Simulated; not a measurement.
**K: pressure series**

Consider K in the bcc (W type) structure (space group Im-3m, No. 229; a = 5.279 Å).

Cell and atoms are relaxed at each pressure.

All numbers come from Kohn–Sham DFT with the PBE functional, run with PAW and 420 eV plane waves, spin-orbit coupling left out, earlier PAW set.

Notes on the quantities. enthalpy: H = E + PV relative to the base's energy.

```csv
change,volume per atom,enthalpy
base,73.58 Å³,–
pressure 0.3 GPa,…,+0.13 eV/atom
pressure 0.7 GPa,63.62 Å³,+0.30 eV/atom
pressure 1.5 GPa,57.02 Å³,+0.60 eV/atom
pressure 3 GPa,49.60 Å³,+1.09 eV/atom
pressure 5 GPa,43.65 Å³,+1.67 eV/atom
pressure 7.5 GPa,38.89 Å³,+2.31 eV/atom
pressure 10 GPa,35.54 Å³,+2.89 eV/atom
```

### Question
Some entries are withheld; estimate them.

### Answer

- pressure 0.3 GPa, volume per atom: 68.58 Å³

Load acts through the strain it causes; cell and atoms are relaxed under it. Stability against distortions was not tested. Competing high-pressure phases were not computed.
